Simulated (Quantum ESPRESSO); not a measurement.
Worked example: self-consistent single point of a sheet of SnS2 (3 atoms in the cell) in Quantum ESPRESSO.

Method: PBE, PseudoDojo stringent norm-conserving (PBE) pseudopotentials (plane waves; Quantum ESPRESSO).

```
SnS2
1.0
    3.52403     0.00000     0.00000
   -1.76201     3.05190     0.00000
    0.00000     0.00000    16.93630
Sn S
1 2
Direct
  0.00000   0.00000   0.50000
  0.33333   0.66667   0.58669
  0.66667   0.33333   0.41331
```

Reference input (self-consistent single point, DFT, PBE, plane waves, GBRV 1.5 ultrasoft (PBE) pseudopotentials): ecutwfc = 40 Ry; ecutrho = 200 Ry; occupations = smearing; smearing = fd; degauss = 0.0073499 Ry; potentials = {Sn: sn_pbe_v1.4.uspp.F.UPF, S: s_pbe_v1.4.uspp.F.UPF}; K_POINTS = automatic 9 9 1 0 0 0; conv_thr = 1e-10 Ry; mixing_beta = 0.3. This run's input differs from it in these lines:

```diff
@@ -14,4 +14,3 @@
   ntyp = 2
-  ecutwfc = 40
-  ecutrho = 200
+  ecutwfc = 105
   occupations = 'smearing'
@@ -25,4 +24,4 @@
 ATOMIC_SPECIES
-Sn   118.7100  sn_pbe_v1.4.uspp.F.UPF
-S     32.0600  s_pbe_v1.4.uspp.F.UPF
+Sn   118.7100  Sn.upf
+S     32.0600  S.upf
 ATOMIC_POSITIONS {crystal}
```

Log, with long lists cut:

```
     Self-consistent Calculation

     iteration #  1     ecut=   105.00 Ry     beta= 0.30

     Threshold (ethr) on eigenvalues was too large:
     Diagonalizing with lowered threshold

     negative rho (up, down):  6.002E-08 0.000E+00

     total energy              =    -487.21576010 Ry
     estimated scf accuracy    <       0.12973836 Ry

     iteration #  2     ecut=   105.00 Ry     beta= 0.30

     total energy              =    -487.22181842 Ry
     estimated scf accuracy    <       0.02487297 Ry

     iteration #  3     ecut=   105.00 Ry     beta= 0.30

     total energy              =    -487.22335763 Ry
     estimated scf accuracy    <       0.00448217 Ry

   [... 10 blocks of this kind left out ...]

     iteration # 14     ecut=   105.00 Ry     beta= 0.30

     total energy              =    -487.22375454 Ry
     estimated scf accuracy    <          1.1E-10 Ry

     iteration # 15     ecut=   105.00 Ry     beta= 0.30
     End of self-consistent calculation

     the Fermi energy is    -0.4666 ev

!    total energy              =    -487.22375454 Ry
     estimated scf accuracy    <          1.0E-12 Ry
     smearing contrib. (-TS)   =      -0.00000506 Ry
     internal energy E=F+TS    =    -487.22374947 Ry

     convergence has been achieved in  15 iterations

     Forces acting on atoms (cartesian axes, Ry/au):

     atom    1 type  1   force =     0.00000000    0.00000000    0.00000000
     atom    2 type  2   force =     0.00000000   -0.00000000    0.03574300
     atom    3 type  2   force =    -0.00000000   -0.00000000   -0.03574300

     Total force =     0.050548     Total SCF correction =     0.000002

          total   stress  (Ry/bohr**3)                   (kbar)     P=       35.62
   0.00028259  -0.00000000  -0.00000000           41.57       -0.00       -0.00
  -0.00000000   0.00028259  -0.00000000           -0.00       41.57       -0.00
   0.00000000   0.00000000   0.00016127            0.00        0.00       23.72

   JOB DONE.
```

The run converged in 15 iterations. Against the reference run the largest force moves little (0.910 to 0.919 eV/Å) and the gap on the mesh hardly changes (1.731 to 1.736 eV).

The starting cell was generated: these elements placed on a structure prototype, without a prior relaxation; it need not be a known phase or ordering of this composition. Its lattice was rescaled in the plane by a random factor within 2.5 % of one.

Cost on one core of a shared machine: roughly 6 min.
